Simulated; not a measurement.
For HfSeS (P3m1, No. 156, 3 atoms in the cell; start mp-1224282), PBE (PAW) gives:

- lattice parameter a = 3.711 Å
- lattice parameter c = 6.970 Å
- cohesive energy = 5.49 eV/atom

### Question
What does PBE-D3(BJ) (PAW) give for the same quantities?

### Answer

- lattice constant a: 3.661 Å (decreases by 1.3 %)
- lattice parameter c: 5.935 Å (falls by 15 %)
- cohesive energy: 5.83 eV/atom (rises by 0.34 eV/atom)

Changes are worked out from the printed values.

Unless a cell is named, each level is at its own relaxed cell (PBE 27.71, PBE-D3(BJ) 22.96 Å³/atom).

Levels without +SOC leave out spin–orbit coupling, which shifts energies and cells of such heavy elements.

Caveats: the relaxation could not lower the start's symmetry, so the cell can be a saddle point above a distorted one (PBE, PBE-D3(BJ)). The program's density-functional and Hartree–Fock values are scalar-relativistic unless marked +SOC, with PAW data made under PBE.

A start named mp-… is a Materials Project structure, which need not be a measured phase.

The program is an electronic-structure code.
